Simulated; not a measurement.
Cell and atoms of amorphous Si$_{26}$O$_{46}$:

```xyz
72
Lattice="10.1694 0.0000 0.0000 0.0000 10.1694 0.0000 0.0000 0.0000 10.1694" Properties=species:S:1:pos:R:3 pbc="T T T"
Si     8.4189     7.6270     1.6671
Si     6.0451     5.2072     5.2857
Si     8.0478     9.1963     6.7389
Si     3.5265     4.5292     3.6600
Si     1.6417     0.3866     0.6659
Si     2.5864     7.3816     7.3869
Si     7.9316     2.8533     1.7623
Si     6.7352     1.8525     7.1384
Si     9.5275     1.8088     8.1230
Si     5.9461     8.2837     0.1453
Si     9.5168     5.1615     0.2191
Si     6.8485     7.9507     4.1424
Si     2.1308    10.0192     8.4359
Si     9.5616     6.9214     7.7650
Si     2.6392     7.5268     4.2037
Si     8.8251     3.9673     4.4205
Si     4.9051     2.4402     1.8690
Si     4.5419     9.4525     2.5750
Si     2.7404     1.3778     6.1795
Si     1.5326     3.3047     9.7492
Si     8.2431     0.0696     0.2870
Si     4.6102     3.2275     9.1226
Si     0.1606     6.3067     4.9799
Si     1.3531     3.8059     5.4269
Si     5.1013     6.0142     8.2256
Si     0.5149     0.3680     6.7219
O      9.4987     5.3811     3.9319
O      9.3953     6.3933     1.2842
O      9.9579     3.2734     5.4020
O      5.4030     2.4503     7.9012
O      7.0834     0.2300     7.2960
O      2.2480     2.9692     6.4599
O      3.2266     6.1452     3.5121
O      5.2904     4.7233     9.2103
O      2.1292     3.7396     3.9925
O      1.3053     5.4029     5.7728
O      0.9067     4.6357     0.3130
O      9.4352     9.6863     5.9958
O      9.0298     9.0071     1.0248
O      9.2341     0.6791     9.3227
O      4.5072     0.9438     2.4786
O      8.7802     3.0000     3.1334
O      1.6079     2.0453     0.6457
O      5.5666     7.3883     9.0003
O      9.2555     6.6025     6.1781
O      3.5167     6.1286     7.8353
O      8.5559     8.2170     7.9871
O      5.9414     5.7265     6.8373
O      7.3711     4.2360     5.1221
O      0.3786     2.9638     8.6519
O      3.0280     8.6322     8.3303
O      8.2370     7.8350     3.2790
O      6.3844     3.0208     2.2301
O      7.1390     8.4421     5.6456
O      6.1641     6.4767     4.2624
O      1.0009     7.2091     7.8057
O      6.9254     7.3366     1.0567
O      4.8549     2.2810     0.2528
O      6.7932     9.6542     9.9612
O      9.1942     5.7766     8.8800
O      4.6614     8.7815     1.0623
O      3.1415     0.9956     7.7790
O      8.4669     3.9481     0.6462
O      5.8696     9.0373     3.4263
O      8.0924     2.5605     7.7857
O      2.9606     7.7195     5.8097
O      8.0438     1.3064     1.3090
O      3.9634     3.7033     2.3175
O      3.2364     8.8013     3.3513
O      4.6989     4.3871     4.8166
O      2.9977     3.5391     9.0988
O      0.9780     7.4754     4.1784
```

These are PBE, scalar-relativistic without spin-orbit coupling (plane waves to 420 eV, PAW) values and carry that method's errors. The usual formal charges leave 12 electrons over, so the level spacing at the Fermi energy parts defect or band states and needn't be the band gap. In the spin-polarised cell the level spacing at the Fermi energy can part levels of unlike spin.

It comes from a melt-quench run on a machine-learned potential (CHGNet), relaxed afterwards by DFT. O atoms were pushed apart under 1.9 Å during the dynamics, to hinder bonds among them. The hot cell started wider than the set density and was brought back towards it in steps. It is the lowest in DFT energy of 2 quenches. It is a model cell: composition and starting density were chosen by hand, and all elements were melted together. No dispersion term was used. Its density was set to 2.315 g/cm³ and ended there. The quench (nominally 590 K/ps over its main leg) was far faster than any real one, so the model tends to hold more defects than a real film. Values belong to this one cell and scatter from quench to quench. The volume was held where the preparation left it, at a PBE pressure of 0.0 GPa. Stress components on the final sampling reach 1.4 GPa.

Neighbours within Si-Si 2.60 Å, Si-O 1.90 Å, O-O 1.58 Å count as bonded. Two cations that share two anions don't count as bonded, nor two that share one unless they lie closer than Si-Si 2.38 Å.

Question: Give the coordination numbers, mean bond lengths and angles.

Answer: 
```
Quantity                                                                                                                  Value
---------------------------------  --------------------------------------------------------------------------------------------
Mean coordination of Si by anions  3.54 (2 with 1, 2 with 2, 2 with 3, 20 with 4); 8 close contacts or bonds to cations besides
Mean coordination of O                                                                                         2.00 (46 with 2)
Mean Si-O bond                                                                             1.643 Å (spread 0.017 Å, 92 counted)
Mean Si-Si bond                                                                             2.435 Å (spread 0.077 Å, 4 counted)
Bond angle at Si                                                                                       mean 108.9°, spread 7.6°
Bond angle at O                                                                                       mean 137.8°, spread 12.5°
```

Question: Which atoms depart from the most common coordination of their element, if Si-Si bonds are counted along with those to O?

Answer: Si5 has 2 (O43 1.66 Å, Si13 2.51 Å); Si8 has 3 (O30 1.65 Å, O65 1.66 Å, O31 1.67 Å); Si19 has 3 (O32 1.69 Å, O62 1.69 Å, Si26 2.50 Å).
